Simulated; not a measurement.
Starting geometry of a relaxation of a model of amorphous silicon oxide (Si₂₄O₄₇), as a machine-learned potential (CHGNet) and a short ab initio anneal left it, thermal displacements included (the thermostat lags, so the frame can be far hotter than the set 300 K). It is a model cell: composition and starting density were chosen by hand, and all elements were melted together. Formal charges leave 2 electrons over.

```yaml
crystal:
  lattice:
    - [10.06693, 0.00000, 0.00000]
    - [0.00000, 10.06693, 0.00000]
    - [0.00000, 0.00000, 10.06693]
  atoms:
    - { symbol: Si, position: [0.86283, 0.73513, 0.32523] }
    - { symbol: Si, position: [0.12397, 0.96376, 0.31298] }
    - { symbol: Si, position: [0.59912, 0.22937, 0.69392] }
    - { symbol: Si, position: [0.73150, 0.95759, 0.74929] }
    - { symbol: Si, position: [0.51729, 0.76858, 0.79324] }
    - { symbol: Si, position: [0.26330, 0.45966, 0.38490] }
    - { symbol: Si, position: [0.34435, 0.66775, 0.55233] }
    - { symbol: Si, position: [0.61844, 0.49373, 0.82628] }
    - { symbol: Si, position: [0.06642, 0.09218, 0.56986] }
    - { symbol: Si, position: [0.94530, 0.78408, 0.91523] }
    - { symbol: Si, position: [0.83370, 0.00712, 0.45193] }
    - { symbol: Si, position: [0.48626, 0.80292, 0.07407] }
    - { symbol: Si, position: [0.06886, 0.04736, 0.87679] }
    - { symbol: Si, position: [0.74879, 0.62314, 0.09405] }
    - { symbol: Si, position: [0.98165, 0.50518, 0.48483] }
    - { symbol: Si, position: [0.08672, 0.59612, 0.72259] }
    - { symbol: Si, position: [0.27352, 0.29605, 0.14589] }
    - { symbol: Si, position: [0.99075, 0.17572, 0.14299] }
    - { symbol: Si, position: [0.61591, 0.18442, 0.37923] }
    - { symbol: Si, position: [0.25619, 0.72918, 0.27535] }
    - { symbol: Si, position: [0.41635, 0.04926, 0.19736] }
    - { symbol: Si, position: [0.28956, 0.18024, 0.74030] }
    - { symbol: Si, position: [0.28896, 0.44639, 0.89858] }
    - { symbol: Si, position: [0.81024, 0.38318, 0.28499] }
    - { symbol: O, position: [0.97822, 0.70975, 0.77626] }
    - { symbol: O, position: [0.69529, 0.12076, 0.75671] }
    - { symbol: O, position: [0.11619, 0.27342, 0.16531] }
    - { symbol: O, position: [0.11803, 0.97314, 0.48048] }
    - { symbol: O, position: [0.83713, 0.90277, 0.85340] }
    - { symbol: O, position: [0.48878, 0.95666, 0.09408] }
    - { symbol: O, position: [0.22481, 0.06155, 0.83773] }
    - { symbol: O, position: [0.61923, 0.71278, 0.10473] }
    - { symbol: O, position: [0.36921, 0.17840, 0.10288] }
    - { symbol: O, position: [0.87445, 0.42153, 0.41480] }
    - { symbol: O, position: [0.89027, 0.29120, 0.18974] }
    - { symbol: O, position: [0.87728, 0.68919, 0.02550] }
    - { symbol: O, position: [0.70437, 0.50592, 0.98441] }
    - { symbol: O, position: [0.96358, 0.65507, 0.41922] }
    - { symbol: O, position: [0.41962, 0.73153, 0.67699] }
    - { symbol: O, position: [0.20524, 0.56793, 0.27343] }
    - { symbol: O, position: [0.19781, 0.19108, 0.61049] }
    - { symbol: O, position: [0.37933, 0.51589, 0.49672] }
    - { symbol: O, position: [0.72773, 0.07746, 0.35899] }
    - { symbol: O, position: [0.45344, 0.17758, 0.73716] }
    - { symbol: O, position: [0.11825, 0.80887, 0.25902] }
    - { symbol: O, position: [0.32468, 0.75352, 0.42641] }
    - { symbol: O, position: [0.13718, 0.43157, 0.48001] }
    - { symbol: O, position: [0.31157, 0.33155, 0.30974] }
    - { symbol: O, position: [0.63168, 0.64622, 0.75868] }
    - { symbol: O, position: [0.44585, 0.47959, 0.84559] }
    - { symbol: O, position: [0.64578, 0.32353, 0.32371] }
    - { symbol: O, position: [0.63969, 0.36964, 0.73709] }
    - { symbol: O, position: [0.91602, 0.12651, 0.50910] }
    - { symbol: O, position: [0.98428, 0.03992, 0.23896] }
    - { symbol: O, position: [0.26830, 0.01547, 0.26645] }
    - { symbol: O, position: [0.17402, 0.54260, 0.86052] }
    - { symbol: O, position: [0.43051, 0.77572, 0.93011] }
    - { symbol: O, position: [0.87939, 0.87689, 0.36718] }
    - { symbol: O, position: [0.19688, 0.66547, 0.62751] }
    - { symbol: O, position: [0.47750, 0.10470, 0.33817] }
    - { symbol: O, position: [0.58143, 0.90739, 0.77579] }
    - { symbol: O, position: [0.22114, 0.29998, 0.82954] }
    - { symbol: O, position: [0.77181, 0.93706, 0.59074] }
    - { symbol: O, position: [0.58458, 0.20539, 0.53821] }
    - { symbol: O, position: [0.37277, 0.74801, 0.17329] }
    - { symbol: O, position: [0.97005, 0.49786, 0.63938] }
    - { symbol: O, position: [0.05310, 0.89887, 0.96680] }
    - { symbol: O, position: [0.81314, 0.52050, 0.19935] }
    - { symbol: O, position: [0.01829, 0.04531, 0.72034] }
    - { symbol: O, position: [0.32088, 0.41176, 0.05371] }
    - { symbol: O, position: [0.98678, 0.15285, 0.97854] }
```

The numbers are results of PBE, scalar-relativistic without spin-orbit coupling (plane waves to 420 eV, PAW), not measurements. Sampling: the zone centre alone; Fermi-Dirac width 0.02 eV; no spin polarisation. The cell may change its shape at fixed volume.

Cut-offs for bonds: Si-Si 2.60 Å, Si-O 1.88 Å, O-O 1.58 Å. Two cations that share two anions don't count as bonded, nor two that share one unless they lie closer than Si-Si 2.38 Å.

Problem. What does the relaxation do?

Solution. The energy falls by 171 meV/atom in 15 steps, and the largest force component goes from 5.40 to 0.017 eV/Å. The calculation finished and met its thresholds. Stress components of up to 2.2 GPa stay. Mean coordination at one set of cut-offs (metal atoms count anions alone where O, N, F or Cl are present): Si 3.92 to 3.92, O 2.00 to 2.00. A later run seeded with moments lost them.

Problem. Which 6 atoms move most, and how (Å, apart from the cell's own change and a common shift)?

Solution. 
```
atom     dx     dy     dz
----  -----  -----  -----
O58    0.45   0.02   0.53
O69    0.33  -0.51   0.08
O47   -0.23  -0.34  -0.37
O28    0.49   0.17  -0.16
O37   -0.51   0.04  -0.16
O59   -0.44   0.17  -0.16
```
